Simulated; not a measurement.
# A constructed model of the (111)B surface of zinc-blende InAs (in the relaxation the In trimer broke up into three separate In adatoms, each above an In atom of the layer below), As-terminated, started with an In trimer, 2x2 (bottom of the slab: 3 H on 4 bottom sites)

Calculation: PBE (plane waves to 420 eV, PAW).

Slab: 38 atoms, 15.9 Å thick at the start with caps and adatoms; k 3x3x1, smearing 0.025 eV, dipole-corrected; 8 atoms held, the rest relaxed; symmetry of the start imposed; no spin, no spin-orbit, no U. It is one candidate, not shown to be the stable structure of the face.

```yaml
gap_of_the_slab_on_its_k_mesh: 0.60 eV
highest_filled_level_below_the_top_vacuum_level: 4.16 eV
energy_released_by_relaxation: 2.00 eV
cost: around 2.1 core-hours (rough)
```
